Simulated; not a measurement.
Hypothetical R-3m CuF2: stacking variants

Take CuF$_{2}$ in the CdCl2 type structure (space group R-3m, No. 166; ferromagnetic; a hypothetical phase, not in the database extracts checked; layered, stacked along the Cartesian z axis) as the base.

Space group R-3m, hexagonal axes (No. 166); a = b = 3.150 Å, c = 11.676 Å, α = β = 90.00°, γ = 120.00°

| atom | site | symmetry | x | y | z |
|---|---|---|---|---|---|
| Cu | 3a | -3m | 0.0000 | 0.0000 | 0.0000 |
| F | 6c | 3m | 0.0000 | 0.0000 | 0.2568 |
(The calculation used a cell of 3 atoms; values per cell refer to that cell.)

Each stacking's cell and atoms are relaxed within the starting symmetry, whose threefold axis through Cu rules out the Jahn–Teller distortion expected of Cu²⁺ (d⁹); a/√3 is a third of the long diagonal of a hexagonal layer's cell, and shifts in brackets are in units of the in-plane vectors.

Level of theory: r2SCAN+rVV10, without spin-orbit coupling.

```csv
variant,largest site moment,density
base,0.77 μB,5.04 g/cm³
"one layer a cell, next layer shifted by a/√3 one way, start R-3m",0.76 μB,4.26 g/cm³
"two layers a cell, second shifted by a/√3 one way, start P-3m1",0.77 μB,4.60 g/cm³
"two layers a cell, second turned by 180° and shifted by a/√3 one way, start P6_3mc",0.76 μB,4.99 g/cm³
"one layer a cell, next layer not shifted, start P-3m1",0.76 μB,4.92 g/cm³
"two layers a cell, second turned by 180° and not shifted, start P6_3/mmc",0.76 μB,4.25 g/cm³
```

Whether these cells are dynamically stable was not tested. No Hubbard U is applied and the magnetic state is the run's own (CuF2 ferromagnetic); small cells can't hold the antiferromagnetic order that many such compounds have, so gaps and moments can be off.
